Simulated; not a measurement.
Amorphous Al₂₈O₄₂Ti, 71 atoms at 3.15 g/cm³, one PBE-relaxed geometry, zone centre. Methods: PBE, scalar-relativistic without spin-orbit coupling; r2SCAN, scalar-relativistic without spin-orbit coupling; HSE06, scalar-relativistic without spin-orbit coupling. Plane waves to 420 eV (r2SCAN 500 eV); exact exchange is cut at the cell's faces. PBE ran without spin polarisation. r2SCAN and HSE06 ran with it and ended with local moments that cancel to zero in total, so their differences from PBE hold the effect of spin as well as that of the functional. Other spin states were not compared. The usual formal charges leave 4 electrons over, so the level spacing at the Fermi energy parts defect or band states and needn't be the band gap. At PBE the levels at the empty edge of the gap are localised (band-tail or defect states). The two highest filled levels, at 6.56 and 7.96 eV, stand apart above the other filled levels, which end at 5.47 eV. The spacing at the Fermi energy changes strongly with the k-mesh, so it is a value of this cell and mesh.

The cell was made by melting and quenching with the CHGNet potential and then relaxed with DFT. O atoms were pushed apart under 1.9 Å during the dynamics, to hinder bonds among them. The hot cell started wider than the set density and was brought back towards it in steps. It is the lowest in DFT energy of 2 quenches. It is a model cell: composition and starting density were chosen by hand, and all elements were melted together. No dispersion term was used. Its density started from a set value of 3.15 and ended at 3.15 g/cm³. The simulated quench (nominally 410 K/ps over its main leg) is rapid and tends to freeze in more defects than a deposited or slowly cooled glass has. One small periodic cell is one sample of the glass; other quenches scatter about these values. The volume was held where the preparation left it, at a PBE pressure of 2.5 GPa. Stress components on the final sampling reach 5.3 GPa. On a 2×2×2 Γ-centred mesh force components of up to 0.28 eV/Å stay, since the relaxation ran on the zone centre alone.

The relaxation ran on the zone centre alone. At PBE the level spacing at the Fermi energy is 0.21 eV on a 2×2×2 Γ-centred mesh, and the spacing at the zone centre alone 0.46 eV.

**Question.** What zone-centre spacing does r2SCAN give, roughly?

**Answer.** 0.34 eV (-0.11 eV against PBE).

**Question.** What zone-centre spacing does HSE06 give, roughly?

**Answer.** 0.62 eV (+0.16 eV against PBE).

The highest filled and the lowest empty state spread over these numbers of atoms (participation numbers): PBE: 12.9 and 1.9; r2SCAN: 8.2 and 3.5; HSE06: 3.3 and 9.8.
